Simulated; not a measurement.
Functionals compared on the (0001) surface of wurtzite AlN, Al-terminated, 2x2 with 3 H on 4 top atoms (bottom of the slab: 3 H on 4 bottom sites), in the program (plane waves, PAW). The structure was relaxed with PBE; the other rows are single points on it. Cutoff 420 eV (500 eV for r2SCAN). HSE06 used the coarser mesh 3x3x1.

Model: 46-atom slab, 13.3 Å thick at the start with caps and adatoms (thin: gaps and levels are the slab's own), 4x4x1 mesh, Fermi-Dirac 0.025 eV, dipole correction, 8 atoms held, the rest relaxed; symmetry of the start imposed; no spin, no spin-orbit, no U. These notes are the PBE run's.

```csv
functional,gap of the slab on its k-mesh (eV),highest filled level below the top vacuum level (eV),rough cost of the single point
PBE,1.89,7.78,–
r2SCAN,[?],[?],very roughly 2.6 core-minutes
```

Q: Some entries are withheld; supply them.

A: 
- r2SCAN, gap of the slab on its k-mesh (eV): 2.46
- r2SCAN, highest filled level below the top vacuum level (eV): 8.14

The program is an electronic-structure code.
